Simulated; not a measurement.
# GaSe (P-6m2, No. 187)

Computed with PBE (plane waves, PAW).

Settings: plane-wave cutoff 520 eV, 12×12×2 k mesh (along the axes of the cell as run), Fermi–Dirac smearing 0.01 eV, scalar-relativistic PAW data made under PBE.

Cell (measured lattice):

```yaml
crystal:
  lattice:
    - [3.74300, 0.00000, 0.00000]
    - [-1.87150, 3.24153, 0.00000]
    - [0.00000, 0.00000, 15.91900]
  atoms:
    - { symbol: Se, position: [0.66667, 0.33333, 0.15000] }
    - { symbol: Se, position: [0.66667, 0.33333, 0.85000] }
    - { symbol: Ga, position: [0.33333, 0.66667, 0.42500] }
    - { symbol: Ga, position: [0.33333, 0.66667, 0.57500] }
    - { symbol: Ga, position: [0.00000, 0.00000, 0.07500] }
    - { symbol: Ga, position: [0.00000, 0.00000, 0.92500] }
    - { symbol: Se, position: [0.00000, 0.00000, 0.35000] }
    - { symbol: Se, position: [0.00000, 0.00000, 0.65000] }
```

```
Quantity             Value
--------  ----------------
band gap  1.07 eV (direct)
```

Note: cell and atoms aren't relaxed at this level (largest force component 0.44 eV/Å, pressure 3.0 GPa); this cell isn't known to be the ambient phase, and symmetry holds it in the calculation.

Spin–orbit coupling is not included.

Static lattice: no zero-point or thermal effects.

The result took around 3 core-minutes (rough).

The program is a quantum-chemistry and plane-wave code.
